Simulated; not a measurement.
# Effect of Si vacancy, symmetric start on SiC

Base system: a 24-atom supercell of SiC in the zinc blende structure (space group F-43m, No. 216; a = 4.3569 Å) at its relaxed geometry.

The change: a neutral Si vacancy, symmetric start, atoms relaxed at fixed cell.

Level of theory: PBEsol (plane waves to 420 eV, PAW, no spin-orbit coupling), earlier PAW set. Settings: 5×3×5 k-points, 0.01 eV Fermi–Dirac smearing.

| quantity | base | changed | shift |
|---|---|---|---|
| gap of the supercell | 1.24 eV | 0.37 eV | -0.877 eV |
| total moment of the cell | – | 0.0 μB | – |
| energy gained by relaxation | – | 0.87 eV | – |
| largest displacement of a host atom from its site in the perfect cell | – | 0.33 Å | – |
| mean distance from the defect site to its nearest host atoms | 1.89 Å | 2.16 Å | +0.27 Å |

The magnetic state is the one reached from the starting moments; the real material's order can differ, and small cells can't hold many antiferromagnetic ones. The cell is small, so the values are those of an ordered compound at a high defect concentration; dilute-limit values will differ. The defect started on the symmetric site and kept its symmetry, so it may sit on a saddle. Seeded moments were not kept for Si vacancy. The run allowed spin polarisation but ended in a non-magnetic state (0.0 μB). Density functionals usually favour a high-spin state for the neutral Si vacancy in SiC, so this state may not be the lowest, and the gap and relaxation above belong to the non-magnetic state only.

The program is a first-principles code.
